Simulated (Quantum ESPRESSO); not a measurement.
Input and output of a relaxation of the atoms for LiHg (P4mm, 2 atoms in the cell) (Quantum ESPRESSO).

Level of theory: LDA (PW92), PseudoDojo standard norm-conserving (LDA) pseudopotentials (plane waves; Quantum ESPRESSO 7.5).

The input file:

```fortran
&control
 calculation = 'relax'
 prefix = 'LiHg'
 outdir = './tmp/'
 pseudo_dir = './'
 forc_conv_thr = 3.9e-05
/
&system
 ibrav = 0
 nat = 2
 ntyp = 2
 ecutwfc = 75
 occupations = 'smearing'
 smearing = 'gaussian'
 degauss = 0.0073499
/
&electrons
 conv_thr = 1.0e-11
/
&ions
/
ATOMIC_SPECIES
Li     6.9400  Li.upf
Hg   200.5920  Hg.upf
CELL_PARAMETERS angstrom
   3.2848230000     0.0000000000     0.0000000000
   0.0000000000     3.2848230000     0.0000000000
   0.0000000000     0.0000000000     3.2848230000
ATOMIC_POSITIONS crystal
Li    0.5000000000    0.5000000000    0.5456650000
Hg    0.0000000000    0.0000000000    0.0000000000
K_POINTS automatic
8 8 8  0 0 0
```

Output (repeated stretches shortened):

```
     Self-consistent Calculation

     iteration #  1     ecut=    75.00 Ry     beta= 0.70

     Threshold (ethr) on eigenvalues was too large:
     Diagonalizing with lowered threshold

     total energy              =    -347.70320225 Ry
     estimated scf accuracy    <       0.07575868 Ry

     iteration #  2     ecut=    75.00 Ry     beta= 0.70

     total energy              =    -347.72779379 Ry
     estimated scf accuracy    <       0.04568182 Ry

     iteration #  3     ecut=    75.00 Ry     beta= 0.70

     total energy              =    -347.73718585 Ry
     estimated scf accuracy    <       0.00004492 Ry

   [... 4 blocks of this kind left out ...]

     iteration #  8     ecut=    75.00 Ry     beta= 0.70

     total energy              =    -347.73721632 Ry
     estimated scf accuracy    <          2.4E-10 Ry

     iteration #  9     ecut=    75.00 Ry     beta= 0.70
     End of self-consistent calculation

     the Fermi energy is    10.7752 ev

!    total energy              =    -347.73721632 Ry
     estimated scf accuracy    <          2.5E-13 Ry
     smearing contrib. (-TS)   =      -0.00059948 Ry
     internal energy E=F+TS    =    -347.73661684 Ry

     convergence has been achieved in   9 iterations

     Forces acting on atoms (cartesian axes, Ry/au):

     atom    1 type  1   force =     0.00000000    0.00000000   -0.00885642
     atom    2 type  2   force =     0.00000000    0.00000000    0.00885642

     Total force =     0.012525     Total SCF correction =     0.000002

     BFGS Geometry Optimization
     Energy error            =      1.6E-04 Ry
     Gradient error          =      8.9E-03 Ry/Bohr

     number of scf cycles    =   1
     number of bfgs steps    =   0

   [... lines left out ...]
     the Fermi energy is    10.7766 ev
!    total energy              =    -347.73847152 Ry
     Total force =     0.000000     Total SCF correction =     0.000004
     bfgs converged in   8 scf cycles and   7 bfgs steps
   [... lines left out ...]
     (criteria: energy <  1.0E-04 Ry, force <  3.9E-05 Ry/Bohr)

     End of BFGS Geometry Optimization

     Final energy             =    -347.7384715233 Ry

     File ./tmp/LiHg.bfgs deleted, as requested
Begin final coordinates

ATOMIC_POSITIONS (crystal)
Li               0.5000000000        0.5000000000        0.5228314020
Hg               0.0000000000        0.0000000000        0.0228335980
End final coordinates

   JOB DONE.
```

The run converged.  The full log also holds: “WARNING: bfgs curvature condition failed, Theta= 0.853”. The full log also holds: “SCF correction compared to forces is large: reduce conv_thr to get better values”.

Summary of the result:
Free energy E − TS: -4731.2229 eV
Fermi level (on the code's own zero): 10.78 eV
Relaxation steps: 7

The starting cell comes from a database of computed structures (which also holds hypothetical and non-ambient phases and stackings), without a prior relaxation at this level. Its lattice was rescaled by up to half a per cent. For this run, on top of that: one atom moved by 0.15 angstrom. The relaxation keeps the symmetry of its start, so its end need not be a minimum.

Cost on one core of a shared machine: roughly 3 min.
